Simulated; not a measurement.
Levels about the gap of amorphous Sb₂₂Se₃₃ (55 atoms in a cell of 1539 Å³, 5.70 g/cm³; zone centre alone, so wide bands show as single levels with stretches between that a denser mesh fills), at the geometry that PBE-D3(BJ) relaxed, where it gives 0.2 GPa on a denser mesh. The participation number counts the atoms over which a state spreads; weights are charges in smoothed Voronoi cells. The levels come from a single point, so bond lengths are those of that geometry. Method of the levels: PBE-D3(BJ), scalar-relativistic without spin-orbit coupling, PAW (unnamed code default set, large-core Se). Sampling: the zone centre alone; Fermi-Dirac width 0.05 eV; no spin polarisation.

A CHGNet melt-quench gave the starting glass, which DFT then relaxed. The hot cell started wider than the set density and was brought back towards it in steps. It is the lowest in DFT energy of 3 quenches. It is a model cell: composition and starting density were chosen by hand, and all elements were melted together. The geometry includes D3(BJ) dispersion. Its density started from a set value of 5.25 and ended at 5.70 g/cm³. The simulated quench (nominally 79 K/ps over its main leg) is rapid and tends to freeze in more defects than a deposited or slowly cooled glass has. A cell of this size samples the disorder only roughly. Volume and shape were free in the relaxation. On a 2×2×2 Γ-centred mesh force components of up to 0.41 eV/Å stay, since the relaxation ran on one k-point at (1/4, 1/4, 1/4).

| E - E(highest filled), eV | filling | participation number | largest on | weight Se | weight Sb |
|---|---|---|---|---|---|
| -0.45 | filled | 32.4 | Se, 3 neighbours | 0.75 | 0.25 |
| -0.45 | filled | 33.0 | Se, 2 neighbours | 0.77 | 0.23 |
| -0.41 | filled | 25.2 | Se, 2 neighbours | 0.84 | 0.16 |
| -0.40 | filled | 25.4 | Se, 3 neighbours | 0.79 | 0.21 |
| -0.14 | filled | 24.0 | Se, 2 neighbours | 0.81 | 0.19 |
| -0.09 | filled | 22.9 | Se, 3 neighbours | 0.81 | 0.19 |
| 0.00 | filled | 25.7 | Se, 3 neighbours | 0.81 | 0.19 |
| 0.84 | empty | 37.6 | Sb, 4 neighbours | 0.48 | 0.52 |
| 0.87 | empty | 38.8 | Se, 3 neighbours | 0.52 | 0.48 |
| 1.00 | empty | 34.5 | Sb, 4 neighbours | 0.47 | 0.53 |
| 1.07 | empty | 34.6 | Sb, 5 neighbours | 0.51 | 0.49 |
| 1.10 | empty | 42.3 | Sb, 3 neighbours | 0.49 | 0.51 |
| 1.22 | empty | 33.0 | Sb, 4 neighbours | 0.51 | 0.49 |
| 1.25 | empty | 32.1 | Sb, 6 neighbours | 0.52 | 0.48 |

Most localised among these is the filled level at -0.09 eV, on a Se atom, which has 3 neighbours (Sb 2.64 Å, Sb 2.93 Å, Sb 3.02 Å).
